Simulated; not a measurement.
**How far to go with the plane-wave cutoff: PbO (P4mm, 4 atoms in the cell)**

```
PbO
1.0
    3.99194     0.00000     0.00000
    0.00000     3.99194     0.00000
    0.00000     0.00000     5.03506
Pb O
2 2
Cartesian
  1.99597   0.00000   3.90182
  0.00000   1.99597   1.18324
  1.99597   1.99597   0.00000
  0.00000   0.00000   0.00000
```

Level of theory: PBE (plane waves, PAW).

Base settings: basis.ecutwfc = 30.9 Ry; kpoints.mp_grid.grid = 6 6 5; hamiltonian.xc = pbe; hamiltonian.pseudopotentials = {kind: paw} (the program's default PAW files); scf.occupations.method = fermi_dirac; scf.occupations.width = 0.0015 Ry.

The second cell is the first with its lattice scaled by 0.98.

The mesh stays at the base's, so the ladder's end is converged at best in this setting alone.

The first pressure column holds the program's estimate of the finite-basis (Pulay) stress, which hides part of the cutoff error; the other is without it.

Only quantities that move along the ladder and can be compared are tabulated.

The count of work is k-points × plane waves × bands × iterations; it is no time. 

The starting cell has typed, rounded lattice constants, without a prior relaxation at this level. Its lattice was rescaled by up to half a per cent. One atom was moved a little off its site on purpose. In the base run, with a pressure of about 5 GPa the cell is away from its equilibrium volume at this level.

Steps (basis.ecutwfc): 10.7 Ry; 12.5 Ry; 14 Ry; 15.4 Ry; 16.9 Ry; 18.4 Ry; 21.7 Ry; 24.6 Ry; 27.9 Ry; 30.9 Ry; 33.8 Ry; 37.1 Ry; 41.5 Ry; 46.3 Ry; 54 Ry; 61.7 Ry; 74.2 Ry.

Question: What is the coarsest basis.ecutwfc that holds the free energy within 5 meV/atom of the last step, with all finer ones?

Answer: 30.9 Ry, at 0.27 of the last step's count of work; the step before is off by 17 meV/atom.

Question: What is the coarsest basis.ecutwfc that holds the energy of the compressed cell less the first within 2 meV/atom of the last step, with all finer ones?

Answer: 24.6 Ry, at 0.19 of the last step's count of work; the step before is off by 2.2 meV/atom.

Question: What is the coarsest basis.ecutwfc that holds the pressure within 0.1 GPa of the last step, with all finer ones?

Answer: 27.9 Ry, at 0.23 of the last step's count of work; the step before is off by 0.21 GPa.

```tsv
basis.ecutwfc	free energy less the last step's (meV/atom)	energy of the compressed cell less the first (meV/atom)	pressure (GPa)	pressure without the Pulay estimate (GPa)	largest difference of a force vector from the last step's (eV/Å)	count of work / last
10.7 Ry	30572.48	476.58	41.95	-678.20	7.152	0.088
12.5 Ry	14335.90	181.67	21.09	-388.79	3.077	0.091
14 Ry	7498.06	69.23	4.81	-232.66	0.340	0.11
15.4 Ry	4156.09	43.14	-0.20	-141.88	1.223	0.12
16.9 Ry	2253.48	19.49	0.35	-82.50	0.834	0.12
18.4 Ry	1214.05	44.07	2.79	-46.24	0.369	0.14
21.7 Ry	299.99	58.79	5.34	-9.90	0.068	0.16
24.6 Ry	80.18	62.31	5.43	0.52	0.019	0.19
27.9 Ry	16.89	60.89	5.24	4.03	0.002	0.23
30.9 Ry	3.85	61.05	5.23	4.93	0.002	0.27
33.8 Ry	1.31	61.05	5.23	5.18	0.002	0.30
37.1 Ry	0.97	61.04	5.23	5.22	0.002	0.36
41.5 Ry	0.75	61.03	5.23	5.21	0.001	0.42
46.3 Ry	0.48	61.01	5.22	5.21	0.001	0.49
54 Ry	0.37	61.00	5.22	5.22	0.000	0.62
61.7 Ry	0.22	60.99	5.22	5.21	0.000	0.76
74.2 Ry	0.00	60.98	5.22	5.22	0.000	1.0
```

The energy difference between the two cells stays within 1 meV/atom of the last step's from 27.9 Ry on, the total only from 37.1 Ry on: much of the error is common to both cells and cancels.

At the lowest cutoff the pressure without the Pulay estimate lies 683 GPa under the last step's, the usual sign of Pulay stress in an incomplete plane-wave basis.

Keys are those of the program.
